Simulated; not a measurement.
The parent structure is InAs in the zinc blende structure (space group F-43m, No. 216; a = 6.0869 Å). Axes: x, y, z lie along the cube axes.

Now apply this change: strain tensor (xx, yy, zz, yz, xz, xy) = (+0.16, −0.42, −1.07, −0.68, −0.95, +0.48) %; the atoms relax in the strained cell.

Levels (PAW): PBEsol (420 eV, no spin-orbit coupling); HSE06 (420 eV, spin-orbit coupling left out); PBEsol+SOC (420 eV, spin-orbit coupling included); HSE06+SOC (420 eV, noncollinear with spin-orbit coupling).

One geometry, relaxed with PBEsol, under each level:

The valence-band top lists the three highest levels at Γ (Kramers pairs under SOC), from the VBM.

```tsv
level	band gap	lowest conduction level above the VBM at special points	valence-band top at Γ	pressure
PBEsol	under 0.05 eV	Γ 0.03 eV; R 0.71 eV; Z 0.74 eV	–	0.78 GPa
HSE06	0.41 eV	Γ 0.41 eV; R 1.44 eV; Z 1.47 eV	–	–
PBEsol+SOC	under 0.05 eV	Γ 0.03 eV; R 0.63 eV; Z 0.65 eV; Y 0.70 eV	–	0.73 GPa
HSE06+SOC	0.31 eV	Γ 0.31 eV; R 1.34 eV; Z 1.37 eV	0.00, -0.11, -0.47 eV	–
```

Single points use the geometry relaxed with PBEsol. The hybrid gap comes from the SCF mesh plus the semilocal run's edge points and a few special points and is an upper bound. The spin-orbit shifts are approximate. Stability against distortions to lower symmetry was not tested. The runs without spin-orbit coupling are not spin-polarised. Whether a small gap is open or closed can change with the level of theory. Labels are those of the standard path for the cell's own space group.
